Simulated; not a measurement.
# zinc-blende GaP: the defect Ga on the P site + P on the Ga site

Method: PBE, PAW (plane waves to 420 eV). Cell: 64 sites, 2×2×2 repeats of a cell of 8 atoms; final energies on a 2×2×2 shifted mesh. Sites at the start: the P site; Ga 2.38 Å away. Energies of charged states are corrected for periodic images (point charge plus alignment at distant sites). Dielectric constants: PBE linear response of the host. Host gap at this level: 1.57 eV. These values are not converged in cell size to better than tenths of an eV. Levels are measured in PBE's own, too narrow, gap. Spin–orbit coupling is left out. Each state is the lowest found from its start.

Formation energies E_f are given with the Fermi level at the valence-band maximum. No atoms are exchanged, so E_f doesn't depend on chemical potentials.

The name describes the start; the neighbours show where the atoms ended.

Charges with a result: +1, 0, −1. Others weren't obtained, and one of them could lie lower, also by skipping a charge.

```csv
charge,moment (μB),largest move off a lattice site (Å),neighbours of the last Ga atom of the defect at the end (Å),image correction with alignment (eV),"E_f, Ga-rich (eV)","E_f, P-rich (eV)",above the lowest spin state (eV)
+1,1.0,0.11,"P 2.41, Ga 2.44, Ga 2.44, Ga 2.48",0.11,2.53,2.53,0.00
0,not spin-polarised,0.11,"P 2.38, Ga 2.39, Ga 2.39, Ga 2.39",0.00,2.77,2.77,0.00
0,0.0,0.11,"P 2.38, Ga 2.39, Ga 2.39, Ga 2.39",0.00,2.77,2.77,0.00
−1†,fractional,0.13,"P 2.38, Ga 2.39, Ga 2.40, Ga 2.40",0.12,–,–,0.00
```

† Not settled in this cell, so no level is given: charge −1: fractional moment, a level filled in part.

Starting moments that weren't kept: charge 0 began with 2 μB and ended with 0.0; charge −1 began with 1 μB and ended with 0.5.

Transition levels above the valence-band maximum: ε(+1/0) = 0.24 eV. With a charge missing or unsettled, these needn't be thermodynamic levels.

Flagged in the runs: a strain field that reaches the edge of the cell.

All states together cost around 4 core-hours (rough).
